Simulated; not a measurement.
Consider this model of liquid or glassy (it is in mid-quench) Si₃₄N₃₆. The frame is taken from the quench, at a set temperature of 1485 K (mean kinetic temperature of the ramp that ends there 1686 K), run with the CHGNet potential and a short-range wall. N atoms were pushed apart under 1.9 Å during the dynamics, to hinder bonds among them. The volume is set by the preparation, not predicted. It is a model cell: composition and starting density were chosen by hand, and all elements were melted together. Formal charges leave 28 electrons over. Levels lie close to the Fermi energy in this frame, and no moments were tried. The stretch lasted under a few ps.

```yaml
crystal:
  lattice:
    - [9.31062, 0.00000, 0.00000]
    - [0.00000, 9.31062, 0.00000]
    - [0.00000, 0.00000, 9.31062]
  atoms:
    - { symbol: Si, position: [0.25355, 0.78748, 0.25217] }
    - { symbol: Si, position: [0.08964, 0.92717, 0.03729] }
    - { symbol: Si, position: [0.40924, 0.51094, 0.03292] }
    - { symbol: Si, position: [0.49701, 0.32364, 0.83196] }
    - { symbol: Si, position: [0.04770, 0.83625, 0.40975] }
    - { symbol: Si, position: [0.87021, 0.64719, 0.44429] }
    - { symbol: Si, position: [0.88101, 0.34110, 0.33639] }
    - { symbol: Si, position: [0.95798, 0.68173, 0.74858] }
    - { symbol: Si, position: [0.88876, 0.11147, 0.78424] }
    - { symbol: Si, position: [0.46188, 0.82135, 0.09541] }
    - { symbol: Si, position: [0.35791, 0.20229, 0.47380] }
    - { symbol: Si, position: [0.70651, 0.70045, 0.06722] }
    - { symbol: Si, position: [0.47016, 0.73423, 0.68111] }
    - { symbol: Si, position: [0.72052, 0.55289, 0.76018] }
    - { symbol: Si, position: [0.77517, 0.82567, 0.78158] }
    - { symbol: Si, position: [0.65953, 0.95238, 0.11234] }
    - { symbol: Si, position: [0.90585, 0.12967, 0.08033] }
    - { symbol: Si, position: [0.92860, 0.71492, 0.22665] }
    - { symbol: Si, position: [0.46090, 0.50961, 0.42828] }
    - { symbol: Si, position: [0.19089, 0.27392, 0.13393] }
    - { symbol: Si, position: [0.02827, 0.41663, 0.63138] }
    - { symbol: Si, position: [0.27903, 0.91475, 0.62476] }
    - { symbol: Si, position: [0.35543, 0.02639, 0.93035] }
    - { symbol: Si, position: [0.25134, 0.48208, 0.68985] }
    - { symbol: Si, position: [0.62516, 0.72176, 0.37934] }
    - { symbol: Si, position: [0.06930, 0.14579, 0.51631] }
    - { symbol: Si, position: [0.55699, 0.05480, 0.70534] }
    - { symbol: Si, position: [0.63709, 0.37263, 0.16204] }
    - { symbol: Si, position: [0.27204, 0.73061, 0.85940] }
    - { symbol: Si, position: [0.07675, 0.57505, 0.07105] }
    - { symbol: Si, position: [0.21824, 0.43680, 0.37672] }
    - { symbol: Si, position: [0.77678, 0.03589, 0.36425] }
    - { symbol: Si, position: [0.62682, 0.30096, 0.51096] }
    - { symbol: Si, position: [0.87314, 0.40514, 0.02924] }
    - { symbol: N, position: [0.75513, 0.01480, 0.70426] }
    - { symbol: N, position: [0.31946, 0.65293, 0.69975] }
    - { symbol: N, position: [0.96791, 0.01693, 0.93200] }
    - { symbol: N, position: [0.05998, 0.40547, 0.98305] }
    - { symbol: N, position: [0.28516, 0.27039, 0.31375] }
    - { symbol: N, position: [0.32165, 0.41274, 0.87893] }
    - { symbol: N, position: [0.47889, 0.14652, 0.84006] }
    - { symbol: N, position: [0.56536, 0.37669, 0.34457] }
    - { symbol: N, position: [0.78003, 0.21664, 0.45734] }
    - { symbol: N, position: [0.03590, 0.23633, 0.68129] }
    - { symbol: N, position: [0.25424, 0.10589, 0.57489] }
    - { symbol: N, position: [0.94259, 0.99168, 0.44428] }
    - { symbol: N, position: [0.78805, 0.45261, 0.19730] }
    - { symbol: N, position: [0.54437, 0.15851, 0.54801] }
    - { symbol: N, position: [0.11214, 0.72336, 0.96073] }
    - { symbol: N, position: [0.72344, 0.11311, 0.15681] }
    - { symbol: N, position: [0.00332, 0.23084, 0.21639] }
    - { symbol: N, position: [0.65117, 0.91112, 0.34432] }
    - { symbol: N, position: [0.24605, 0.08683, 0.05093] }
    - { symbol: N, position: [0.99776, 0.45521, 0.41700] }
    - { symbol: N, position: [0.58180, 0.69260, 0.18437] }
    - { symbol: N, position: [0.51743, 0.68044, 0.50754] }
    - { symbol: N, position: [0.55653, 0.38269, 0.00542] }
    - { symbol: N, position: [0.76626, 0.55676, 0.94252] }
    - { symbol: N, position: [0.36365, 0.38940, 0.55875] }
    - { symbol: N, position: [0.71586, 0.84292, 0.96488] }
    - { symbol: N, position: [0.43834, 0.90008, 0.67435] }
    - { symbol: N, position: [0.63359, 0.39021, 0.68478] }
    - { symbol: N, position: [0.42325, 0.69073, 0.96854] }
    - { symbol: N, position: [0.08056, 0.86275, 0.21104] }
    - { symbol: N, position: [0.21576, 0.87247, 0.43002] }
    - { symbol: N, position: [0.84101, 0.24800, 0.92350] }
    - { symbol: N, position: [0.62854, 0.70315, 0.75352] }
    - { symbol: N, position: [0.87556, 0.53247, 0.66677] }
    - { symbol: N, position: [0.21752, 0.92570, 0.81278] }
    - { symbol: N, position: [0.20749, 0.57082, 0.24430] }
```

All values below come from PBE, scalar-relativistic without spin-orbit coupling (plane waves to 420 eV, PAW). Sampling: the zone centre alone; Fermi-Dirac width 0.1 eV; no spin polarisation. One k-point is coarse where levels lie close to the Fermi energy, as here: forces can move by some tenths of an eV/Å on a denser mesh.

**Question.** What static pressure (without the ions' kinetic part) does the frame have on this sampling and cutoff?

**Answer.** 3.72 GPa

**Question.** Give the DFT forces beside those of the CHGNet potential, and the mean absolute difference of the components.

**Answer.** 
| atom | Fx | Fy | Fz | Fx CHGNet | Fy CHGNet | Fz CHGNet |
|---|---|---|---|---|---|---|
| Si1 | 0.77 | -1.82 | 1.28 | -0.10 | -1.00 | 1.35 |
| Si2 | 2.70 | -0.10 | -3.62 | 0.99 | 0.40 | -1.61 |
| Si3 | -1.50 | -1.95 | -0.98 | -0.23 | -0.83 | -1.43 |
| Si4 | -0.29 | 3.13 | 0.28 | 0.10 | 2.49 | 0.42 |
| Si5 | -4.62 | 1.81 | 1.32 | -3.14 | 0.87 | 0.18 |
| Si6 | 0.99 | -0.59 | 1.64 | 0.18 | -0.29 | 0.38 |
| Si7 | 0.95 | -2.52 | -0.73 | 0.00 | -1.48 | -0.92 |
| Si8 | 4.30 | 0.67 | -1.06 | 1.01 | 0.43 | -0.25 |
| Si9 | 1.68 | 4.46 | 2.65 | 1.22 | 3.04 | 2.34 |
| Si10 | -2.70 | 1.53 | 0.23 | -1.10 | 0.42 | 0.48 |
| Si11 | 2.19 | 2.03 | 0.84 | 1.94 | 0.98 | 0.37 |
| Si12 | 6.63 | -4.33 | -2.05 | 3.76 | -2.53 | -1.23 |
| Si13 | 5.36 | -3.22 | -2.69 | 3.33 | -2.36 | -1.48 |
| Si14 | -0.87 | -5.17 | 0.31 | -0.76 | -3.07 | 0.48 |
| Si15 | -2.87 | 2.72 | 1.00 | -1.32 | 1.23 | 0.58 |
| Si16 | -0.93 | -0.31 | 0.98 | -0.57 | -0.56 | 0.64 |
| Si17 | -2.22 | 2.51 | -1.85 | -1.05 | 1.67 | -1.76 |
| Si18 | -1.04 | -0.99 | -4.63 | -0.16 | -0.16 | -2.05 |
| Si19 | -2.78 | -0.02 | 0.16 | -0.60 | -0.12 | 0.14 |
| Si20 | 0.08 | -2.34 | -0.31 | -1.03 | -1.87 | -0.13 |
| Si21 | -2.54 | -0.16 | -1.11 | -1.43 | 0.31 | -0.53 |
| Si22 | -6.96 | 4.23 | -2.30 | -5.05 | 2.56 | -2.10 |
| Si23 | 0.57 | -1.68 | -1.49 | 0.74 | -0.62 | -1.41 |
| Si24 | 2.30 | -2.15 | 2.20 | 1.49 | -0.90 | 1.41 |
| Si25 | 3.61 | 4.13 | -3.33 | 1.94 | 1.93 | -2.12 |
| Si26 | -0.01 | -0.26 | -0.04 | 0.06 | -1.15 | 0.62 |
| Si27 | 1.14 | -0.56 | -3.07 | 0.69 | -0.72 | -2.38 |
| Si28 | -3.44 | -2.00 | 2.44 | -1.84 | -1.76 | 1.11 |
| Si29 | -2.51 | 3.01 | 2.38 | -1.23 | 1.25 | 0.88 |
| Si30 | 1.11 | -0.20 | 1.64 | 0.55 | -0.16 | 0.97 |
| Si31 | 0.25 | 1.45 | -0.76 | -0.41 | 0.56 | -0.70 |
| Si32 | 0.60 | 2.38 | 1.47 | 0.33 | 1.71 | 0.59 |
| Si33 | 3.12 | 2.88 | 0.32 | 2.02 | 2.47 | 0.31 |
| Si34 | 0.43 | 0.21 | -4.59 | -0.06 | -0.24 | -2.88 |
| N35 | -2.17 | -2.31 | 1.24 | -1.31 | -1.27 | 0.63 |
| N36 | -3.01 | -0.80 | 0.03 | -2.48 | -1.06 | 0.27 |
| N37 | -0.25 | -0.86 | 2.17 | -0.38 | -0.20 | 1.31 |
| N38 | 0.02 | 2.45 | 2.42 | 0.28 | 1.84 | 2.39 |
| N39 | -0.95 | 0.33 | -0.85 | -0.82 | 0.37 | -0.44 |
| N40 | 1.91 | 0.69 | -2.91 | 1.35 | 0.19 | -1.70 |
| N41 | -0.62 | -2.25 | 0.57 | -0.49 | -1.88 | 0.52 |
| N42 | 0.11 | 0.72 | 0.63 | -0.15 | 1.10 | 0.28 |
| N43 | 2.93 | 1.08 | -3.43 | 2.23 | 0.61 | -2.25 |
| N44 | -3.09 | -1.92 | 0.08 | -2.00 | -1.16 | -0.46 |
| N45 | -2.34 | -3.15 | 0.19 | -1.95 | -1.65 | 0.08 |
| N46 | 1.61 | 0.47 | 0.50 | 0.98 | 0.52 | 0.16 |
| N47 | 3.20 | -2.14 | 0.39 | 2.69 | -1.23 | 0.52 |
| N48 | -5.93 | -4.52 | 0.21 | -4.60 | -3.74 | 0.54 |
| N49 | 0.75 | 0.32 | 0.46 | 0.39 | 0.05 | 0.02 |
| N50 | 2.68 | 1.52 | 1.53 | 1.58 | 0.59 | 1.49 |
| N51 | -1.19 | -0.50 | -1.26 | -0.38 | -0.58 | -0.38 |
| N52 | -0.06 | -1.49 | -0.26 | -0.22 | -0.69 | -0.83 |
| N53 | -3.90 | 2.22 | 3.16 | -2.60 | 1.20 | 2.07 |
| N54 | 1.02 | 1.18 | 3.10 | 1.51 | 0.09 | 1.88 |
| N55 | -2.75 | -1.93 | 4.41 | -1.94 | -0.62 | 2.45 |
| N56 | -2.04 | -3.01 | -1.14 | -1.61 | -1.92 | -0.26 |
| N57 | -0.87 | 0.53 | -0.16 | -1.30 | 0.32 | 0.18 |
| N58 | 1.43 | -0.17 | 0.85 | 0.95 | -0.09 | 0.60 |
| N59 | -0.72 | 0.06 | 0.39 | -0.88 | 0.78 | -0.69 |
| N60 | 0.01 | 3.48 | -0.59 | 0.30 | 2.25 | 0.01 |
| N61 | 7.39 | 4.48 | 0.60 | 5.32 | 4.04 | 0.44 |
| N62 | -1.33 | 0.58 | 1.96 | -1.01 | 0.58 | 1.38 |
| N63 | -1.36 | -0.68 | -0.89 | -0.80 | -0.30 | -0.41 |
| N64 | -1.03 | -0.90 | -0.12 | 0.01 | 0.01 | -0.77 |
| N65 | 4.05 | -1.45 | 2.12 | 3.70 | -0.99 | 1.57 |
| N66 | -0.28 | -0.58 | 1.62 | -0.25 | -0.94 | 0.79 |
| N67 | 1.24 | 1.51 | -0.53 | 0.73 | 1.07 | -0.30 |
| N68 | 0.85 | -0.88 | -0.39 | 1.47 | -0.33 | -0.12 |
| N69 | 1.48 | -1.83 | -0.30 | 1.31 | -0.93 | 0.07 |
| N70 | -0.29 | 2.93 | -2.34 | 0.10 | 1.48 | -1.28 |
(forces in eV/Å)
Mean absolute difference 0.739 eV/Å against an r.m.s. DFT component of 2.24 eV/Å.
